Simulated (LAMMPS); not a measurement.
LAMMPS 22 Jul 2025, classical MD, Stillinger-Weber (CdTe.sw): CdTe, 5832 atoms.

```json
{
  "task": "MD, nve",
  "potential": "Stillinger-Weber, CdTe.sw",
  "copies_of_the_repeat_unit": "9×9×9",
  "shape (slab and sphere leave vacuum in the box)": "bulk",
  "steps": "2000",
  "timestep": "1 fs",
  "thermo": "50",
  "newton": "on (default)",
  "atom_modify sort (bins of 2 Å where set)": "1000 (default)",
  "comm_style": "brick (default)",
  "box": "58.3 × 58.3 × 58.3 Å",
  "start": "generated zinc blende lattice, warmed in an untimed run"
}
```

All runs start from one configuration, warmed at this fixed volume for 1000 steps under a thermostat at 600 K. The run at a skin of 2 Å has a mean temperature of 599 K and a mean pressure of 0.8 GPa.

Single runs; times are not shown.

With neigh_modify every 1 delay 0 check yes, skins of 0.1, 0.3, 0.5, 1, 1.5, 2, 3 Å were run. Further schedules:
- skin 0.3 Å, every 100 delay 0 check no
- skin 2 Å, every 20 delay 0 check no
- skin 0.3 Å, every 10 delay 0 check yes
- skin 0.3 Å, every 20 delay 0 check no
- skin 1 Å, every 10 delay 0 check yes
- skin 2 Å, every 100 delay 0 check no
- skin 1 Å, every 1 delay 10 check yes

A schedule rebuilds too seldom if it shows a dangerous build, rebuilds less often than the check at every step does at that skin, or fails.

Q: Name the settings that rebuild less often than the motion of the atoms asks.

A: With the check at every step the rebuilds are 343 at 0.1 Å, 121 at 0.3 Å, 73 at 0.5 Å, 34 at 1 Å, 20 at 1.5 Å, 11 at 2 Å, 0 at 3 Å. Too seldom: skin 0.3 Å, every 100 delay 0 check no; skin 0.3 Å, every 10 delay 0 check yes; skin 0.3 Å, every 20 delay 0 check no; and, by a little (32 rebuilds against 34), skin 1 Å, every 10 delay 0 check yes.

| setting | rebuilds | dangerous builds | list entries an atom | change of the total energy (meV/atom) |
|---|---|---|---|---|
| skin 0.1 Å, every 1 delay 0 check yes | 343 | — | 10.7 | under 0.001 |
| skin 0.3 Å, every 1 delay 0 check yes | 121 | — | 14.7 | under 0.001 |
| skin 0.5 Å, every 1 delay 0 check yes | 73 | — | 16.3 | under 0.001 |
| skin 1 Å, every 1 delay 0 check yes | 34 | — | 25.0 | under 0.001 |
| skin 1.5 Å, every 1 delay 0 check yes | 20 | — | 28.1 | under 0.001 |
| skin 2 Å, every 1 delay 0 check yes | 11 | — | 31.4 | under 0.001 |
| skin 3 Å, every 1 delay 0 check yes | 0 | — | 46.4 | under 0.001 |
| skin 0.3 Å, every 100 delay 0 check no | 20 | not counted | 14.7 | −0.23 |
| skin 2 Å, every 20 delay 0 check no | 100 | not counted | 31.4 | under 0.001 |
| skin 0.3 Å, every 10 delay 0 check yes | 100 | 0 | 14.7 | under 0.001 |
| skin 0.3 Å, every 20 delay 0 check no | 100 | not counted | 14.7 | under 0.001 |
| skin 1 Å, every 10 delay 0 check yes | 32 | 0 | 25.0 | under 0.001 |
| skin 2 Å, every 100 delay 0 check no | 20 | not counted | 31.4 | under 0.001 |
| skin 1 Å, every 1 delay 10 check yes | 34 | 0 | 25.0 | under 0.001 |

Where the energy changes as in the checked runs, the late rebuilds cost nothing that shows in this run. List entries are as LAMMPS prints them (Ave neighs/atom).
